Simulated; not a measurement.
A periodic model of amorphous silicon nitride (Si$_{36}$N$_{48}$):

```xyz
84
Lattice="9.8703 -0.0584 -0.1072 -0.0584 9.8310 0.4091 -0.1072 0.4091 9.9076" Properties=species:S:1:pos:R:3 pbc="T T T"
Si     0.8944     5.3406     8.5005
Si     3.9768     1.1204     0.0743
Si     6.7254     1.0905     8.7221
Si     3.2194     9.2235     2.5894
Si     8.8885     8.7217     0.4892
Si     4.4560     9.5344     5.4750
Si     7.8744     5.9632     7.8727
Si     8.9897     5.4350     0.8875
Si     9.7470     8.8940     4.9671
Si     5.5941     4.8127     6.2330
Si     3.6081     2.7079     5.0313
Si     3.0457     5.2775     6.6708
Si     1.9653     5.1871     1.2489
Si     5.4013     8.9016    10.1848
Si     1.5766     6.6227     3.9493
Si     4.5917     4.0866     2.1967
Si     5.0335     1.3063     3.1159
Si     2.9620     7.7115     9.1232
Si     0.9979     6.9961     6.7240
Si     6.5887     2.3138     1.1993
Si     3.8081     6.9519     2.0864
Si     8.7204     6.8370     2.9249
Si     1.7182     3.4872     2.9222
Si     7.5910     1.1685     5.4067
Si     9.2471     1.3435     2.4508
Si     6.6280     4.2835     9.2752
Si     0.5302     1.9882     5.1733
Si     7.8267     3.8318     3.7338
Si     7.9293     8.9870     7.5750
Si     5.2827     7.5195     7.5642
Si     3.8622     0.5803     7.5137
Si     6.7644     8.6906     4.5771
Si     1.7146     2.5965     8.0327
Si     1.0469     1.3179     0.7715
Si     0.9286     9.6983     7.8856
Si     5.9208     6.4376     3.9371
N      8.1187     9.1837     5.7085
N      1.8655     4.2530     7.5973
N      0.6456     2.4540     2.0933
N      2.6261     7.7014     3.1271
N      7.7844     5.5087     9.5568
N      1.9026     2.8919     4.5284
N      5.8017     3.8473     0.9252
N      9.3382     9.1230     8.6607
N      3.7993     0.2043     3.5541
N      7.0505     2.5810     9.4763
N      4.0770     4.0254     5.9595
N      5.2504     1.2689     1.4140
N      3.9579     1.2431     5.8612
N      8.5937     2.6232     4.9961
N      4.6142     8.9902     7.0545
N      9.0946     7.1576     1.2550
N      2.8520     6.5033     0.7351
N      7.0884     9.4280    10.0287
N      2.6271     0.5158     1.0275
N      4.6015     8.4189     1.7283
N      8.4957     5.0864     2.6358
N      0.8239     8.6646     6.4493
N      4.7550     7.6316     9.2167
N      0.0253     7.4892     4.1532
N      9.5219     0.1847     1.1389
N      6.7230     4.6152     7.5465
N      6.6323     4.9568     4.7167
N      7.2528     7.5189     3.4130
N      5.3161     7.8581     4.8406
N      7.7238     2.3658     2.5152
N      1.9550     6.1653     5.5531
N      3.3219     2.1020     8.4436
N      9.5202     6.0169     7.3633
N      2.4532     9.3247     8.6212
N      2.0575     6.6619     8.0865
N      0.1144     0.6876     4.0169
N      7.2628     0.7940     7.0961
N      4.7899     5.7439     2.7983
N      1.4079     5.2546     2.9070
N      1.0248     1.4739     6.7425
N      2.9668     3.7886     1.6567
N      5.0232     0.5749     8.9443
N      0.6044     4.9247     0.2601
N      6.2775     0.5848     4.2509
N      7.0609     7.4806     7.5678
N      0.6148     2.3820     9.2282
N      4.6119     6.1096     6.8892
N      4.6617     2.9069     3.5567
```

Computed with PBE, scalar-relativistic without spin-orbit coupling (plane waves to 420 eV, PAW).

A CHGNet melt-quench gave the starting glass, which DFT then relaxed. N atoms were pushed apart under 1.9 Å during the dynamics, to hinder bonds among them. The hot cell started wider than the set density and was brought back towards it in steps. It is the lowest in DFT energy of 2 quenches. It is a model cell: composition and starting density were chosen by hand, and all elements were melted together. No dispersion term was used. Its density started from a set value of 2.98 and ended at 2.91 g/cm³. The simulated quench (nominally 300 K/ps over its main leg) is rapid and tends to freeze in more defects than a deposited or slowly cooled glass has. One small periodic cell is one sample of the glass; other quenches scatter about these values. Volume and shape were free in the relaxation.

Neighbours within Si-Si 2.60 Å, Si-N 2.30 Å, N-N 1.70 Å count as bonded. Two cations that share two anions don't count as bonded, nor two that share one unless they lie closer than Si-Si 2.38 Å.

Give the coordination numbers, mean bond lengths and angles.


```
Item                                                              Result
---------------------------------  -------------------------------------
Mean coordination of Si by anions             4.08 (33 with 4, 3 with 5)
Mean coordination of N              3.06 (1 with 2, 43 with 3, 4 with 4)
Mean Si-N bond                     1.772 Å (spread 0.075 Å, 147 counted)
Bond angle at Si                               mean 108.9°, spread 15.3°
Bond angle at N                                mean 116.2°, spread 18.2°
```

Which atoms depart from the most common coordination of their element?

Si6 has 5 (N51 1.68 Å, N45 1.75 Å, N49 1.82 Å, N65 1.99 Å, N80 2.13 Å); Si12 has 5 (N47 1.77 Å, N83 1.79 Å, N67 1.80 Å, N38 1.82 Å, N71 2.21 Å); Si31 has 5 (N49 1.78 Å, N78 1.84 Å, N51 1.85 Å, N68 1.86 Å, N70 1.87 Å); N37 has 4 (Si9 1.81 Å, Si32 1.83 Å, Si29 1.89 Å, Si24 1.91 Å); N71 has 4 (Si18 1.73 Å, Si19 1.76 Å, Si1 1.81 Å, Si12 2.21 Å); N78 has 4 (Si14 1.77 Å, Si3 1.79 Å, Si2 1.82 Å, Si31 1.84 Å); N80 has 4 (Si32 1.81 Å, Si17 1.83 Å, Si24 1.84 Å, Si6 2.13 Å); N82 has 2 (Si34 1.62 Å, Si33 1.64 Å).

List the pairs of like atoms that count as bonded by the rules above.

There are none by these rules.
